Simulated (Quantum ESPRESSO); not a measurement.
A self-consistent single point of NbPd₃ (I4/mmm, 4 atoms in the cell) with Quantum ESPRESSO.

Method of the run: PBEsol, GBRV 1.5 ultrasoft (PBESOL) pseudopotentials (plane waves; Quantum ESPRESSO).

The change in words: lattice scaled by 0.985; ecutwfc: 40 Ry → 24 Ry; ecutrho: 320 Ry → 192 Ry. Reference geometry:
```
CELL_PARAMETERS angstrom
      1.95827    -1.95827     4.01803
      1.95827     1.95827     4.01803
     -1.95827    -1.95827     4.01803
ATOMIC_POSITIONS crystal
  Nb 0.00000 0.00000 0.00000
  Pd 0.00000 0.50000 0.50000
  Pd 0.50000 0.25000 0.75000
  Pd 0.50000 0.75000 0.25000
```

Reference input (self-consistent single point, DFT, PBEsol, plane waves, GBRV 1.5 ultrasoft (PBESOL) pseudopotentials): ecutwfc = 40 Ry; ecutrho = 320 Ry; occupations = smearing; smearing = cold; degauss = 0.0036749 Ry; potentials = {Nb: nb_pbesol_v1.uspp.F.UPF, Pd: pd_pbesol_v1.4.uspp.F.UPF}; K_POINTS = automatic 9 9 9 0 0 0; conv_thr = 1e-10 Ry; mixing_beta = 0.7. This run's input differs from it in these lines:

```diff
@@ -10,8 +10,8 @@
   ibrav = 7
-  celldm(1) = 7.401187956
-  celldm(3) = 2.05182635694
+  celldm(1) = 7.290170326
+  celldm(3) = 2.05182653705
   nat = 4
   ntyp = 2
-  ecutwfc = 40
-  ecutrho = 320
+  ecutwfc = 24
+  ecutrho = 192
   occupations = 'smearing'
@@ -29,5 +29,5 @@
 Nb    0.000000000    0.000000000    0.000000000
-Pd    0.000000000    0.000000000    4.018030000
-Pd   -1.958270000    0.000000000    2.009015000
-Pd    0.000000000    1.958270000    2.009015000
+Pd    0.000000000    0.000000000    3.957760000
+Pd   -1.928896000    0.000000000    1.978880000
+Pd    0.000000000    1.928896000    1.978880000
 K_POINTS {automatic}
```

Log, with long lists cut:

```
     Self-consistent Calculation

     iteration #  1     ecut=    24.00 Ry     beta= 0.70

     negative rho (up, down):  2.450E-01 0.000E+00

     total energy              =    -709.14816502 Ry
     estimated scf accuracy    <       6.65154298 Ry

     iteration #  2     ecut=    24.00 Ry     beta= 0.70

     negative rho (up, down):  2.542E-01 0.000E+00

     total energy              =    -711.57660328 Ry
     estimated scf accuracy    <      15.85937117 Ry

     iteration #  3     ecut=    24.00 Ry     beta= 0.70

     negative rho (up, down):  2.589E-01 0.000E+00

     total energy              =    -712.75147367 Ry
     estimated scf accuracy    <       0.79722175 Ry

   [... 10 blocks of this kind left out ...]

     iteration # 14     ecut=    24.00 Ry     beta= 0.70

     negative rho (up, down):  2.606E-01 0.000E+00

     total energy              =    -713.09301174 Ry
     estimated scf accuracy    <          9.5E-10 Ry

     iteration # 15     ecut=    24.00 Ry     beta= 0.70

     negative rho (up, down):  2.606E-01 0.000E+00
     End of self-consistent calculation

     the Fermi energy is    20.4377 ev

!    total energy              =    -713.09301174 Ry
     estimated scf accuracy    <          9.5E-11 Ry
     smearing contrib. (-TS)   =      -0.00002129 Ry
     internal energy E=F+TS    =    -713.09299046 Ry

     convergence has been achieved in  15 iterations

     negative rho (up, down):  2.606E-01 0.000E+00

     Forces acting on atoms (cartesian axes, Ry/au):

     atom    1 type  1   force =     0.00000000    0.00000000   -0.00000000
   [... zero for the other atoms too ...]

     Total force =     0.000000     Total SCF correction =     0.000000

     negative rho (up, down):  2.606E-01 0.000E+00
          total   stress  (Ry/bohr**3)                   (kbar)     P=    -1841.41
  -0.01250348   0.00000000   0.00000000        -1839.33        0.00        0.00
   0.00000000  -0.01250348  -0.00000000            0.00    -1839.33       -0.00
   0.00000000  -0.00000000  -0.01254607            0.00       -0.00    -1845.59

   JOB DONE.
```

The run converged in 15 iterations. Against the reference run the free energy goes up by 3.02 eV/atom and the pressure goes from -5.80 to -184.1 GPa. Compression alone would raise the pressure: the large negative value is an artefact of the 24 Ry cutoff, which is far too low for these potentials (Pulay stress), and most of the energy rise comes from the cutoff too. Neither figure shows how NbPd₃ responds to compression.

The starting cell comes from a database of computed structures (which also holds hypothetical and non-ambient phases and stackings), without a prior relaxation at this level. For this run, on top of that: lattice scaled by 0.985. Spin polarisation is off.

Cost on one core of a shared machine: roughly 70 s.
